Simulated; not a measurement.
**Response to strain in SnSe**

Take SnSe in the rock salt structure (space group Fm-3m, No. 225; a = 6.060 Å) as the base. Axes: x, y, z lie along the cube axes.

Strains are applied to the cell and any free atomic positions relax; under biaxial strain the out-of-plane vector relaxes too.

Calculations: Kohn–Sham DFT with the PBE functional, run with PAW and 420 eV plane waves, no spin-orbit coupling, earlier PAW set.

Notes on the quantities. pressure: mean of the normal stresses, compression positive; energy relative to the base: free energy F.

```tsv
variant	pressure	volume per atom	energy relative to the base	space group
base	0.0 GPa	27.82 Å³	0 meV/atom	Fm-3m (No. 225)
biaxial strain −1.48 %, plane normal [001], relaxed out of plane	(withheld)	(withheld)	(withheld)	I4/mmm (No. 139)
uniaxial strain ε_yy = −1.33 %	0.7 GPa	27.45 Å³	+2.0 meV/atom	I4/mmm (No. 139)
tensor shear ε_xz = −1.13 %	0.0 GPa	27.82 Å³	(withheld)	Immm (No. 71)
```

Question: Some entries are withheld; estimate them.

Answer: 
- biaxial strain −1.48 %, plane normal [001], relaxed out of plane, pressure: 1.4 GPa
- biaxial strain −1.48 %, plane normal [001], relaxed out of plane, volume per atom: 27.08 Å³
- biaxial strain −1.48 %, plane normal [001], relaxed out of plane, energy relative to the base: +5.3 meV/atom
- tensor shear ε_xz = −1.13 %, energy relative to the base: +0.8 meV/atom

A case with no gap was solved on a k-mesh chosen for an insulator, which is coarse for it. No phonon test of stability was made. The final runs are not spin-polarised.
